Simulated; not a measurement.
The parent structure is Gd in the hcp (Mg type) structure (space group P6_3/mmc, No. 194; a = 3.648 Å, c = 5.834 Å; ferromagnetic).

(Cell as relaxed with PBE.)

Levels (PAW, earlier PAW set): PBE (420 eV, spin-orbit coupling left out); PBEsol (420 eV, scalar-relativistic without spin-orbit coupling).

Each level relaxes its own structure.

```csv
base,PBE,PBEsol
volume per atom,33.62 Å³,31.34 Å³
lattice parameter a,3.648 Å,3.565 Å
band gap,zero,zero
largest site moment,7.37 μB,7.33 μB
```

Now apply this change: a negative pressure, −2 GPa.

```
quantity                       PBE  PBEsol
-------------------  -------------  ------
volume per atom           35.94 Å³     [?]
largest site moment        7.38 μB     [?]
magnetic state       ferromagnetic     [?]
```

**Question.** What does PBEsol give?

**Answer.** 
- volume per atom, PBEsol: 33.32 Å³
- largest site moment, PBEsol: 7.36 μB
- magnetic state, PBEsol: ferromagnetic

PBE's volume per atom lies 2.62 Å³ above PBEsol's (7.9 %); the two agree on the magnetic state. Neither level is exact; PBEsol is the comparison here, not a measurement.

The magnetic state is the one reached from the starting moments; the real material's order can differ, and small cells can't hold many antiferromagnetic ones. The state of the 4f shell was not checked for lower solutions. Load acts through the strain it causes; cell and atoms are relaxed under it. No phonon test of stability was made.
